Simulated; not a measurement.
**BaSnO3 under a change: O on a Sn site (antisite), symmetric start**

Base system: a 15-atom supercell of BaSnO3 in the cubic perovskite structure (space group Pm-3m, No. 221; a = 4.131 Å) at its relaxed geometry.

Modification: one Sn atom is replaced by O, atoms relaxed at fixed cell.

The values are results of r2SCAN (plane waves to 500 eV, PAW, scalar-relativistic without spin-orbit coupling), not measurements. Settings: 4×5×5 k-points, 0.01 eV Fermi–Dirac smearing.

```json
{
 "energy_gained_by_relaxation": "0.24 eV",
 "largest_displacement_of_a_host_atom_from_its_site_in_the_perfect_cell": "0.12 Å",
 "mean_distance_from_the_defect_site_to_its_nearest_host_atoms": "2.13 Å (base 2.07 Å)"
}
```

Final structure:

```yaml
crystal:
  lattice:
    - [4.13130, -4.13130, -4.13130]
    - [0.00000, 4.13130, -4.13130]
    - [4.13130, 0.00000, 4.13130]
  atoms:
    - { symbol: Ba, position: [0.98312, 0.00000, 0.00000] }
    - { symbol: Ba, position: [0.68355, 0.66667, 0.33333] }
    - { symbol: Ba, position: [0.33333, 0.33333, 0.66667] }
    - { symbol: O, position: [0.83333, 0.33333, 0.66667] }
    - { symbol: Sn, position: [0.48840, 0.00000, 0.00000] }
    - { symbol: Sn, position: [0.17827, 0.66667, 0.33333] }
    - { symbol: O, position: [0.66622, 0.15922, 0.31845] }
    - { symbol: O, position: [0.33333, 0.83333, 0.66667] }
    - { symbol: O, position: [0.00045, 0.50744, 0.01489] }
    - { symbol: O, position: [0.00045, 0.50744, 0.49256] }
    - { symbol: O, position: [0.66622, 0.15922, 0.84078] }
    - { symbol: O, position: [0.33333, 0.83333, 0.16667] }
    - { symbol: O, position: [0.00045, 0.98511, 0.49256] }
    - { symbol: O, position: [0.66622, 0.68155, 0.84078] }
    - { symbol: O, position: [0.33333, 0.33333, 0.16667] }
```

The magnetic state is the one reached from the starting moments; the real material's order can differ, and small cells can't hold many antiferromagnetic ones. The cell is small, so the values are those of an ordered compound at a high defect concentration; dilute-limit values will differ. The mesh was chosen for an insulator and is coarse for the gapless case. The defect started on the symmetric site and kept its symmetry, so it may sit on a saddle. Seeded moments were not kept for O on a Sn site (antisite). The defect cell is spin-polarised and ends with 0.0 μB.

The program is a first-principles code.
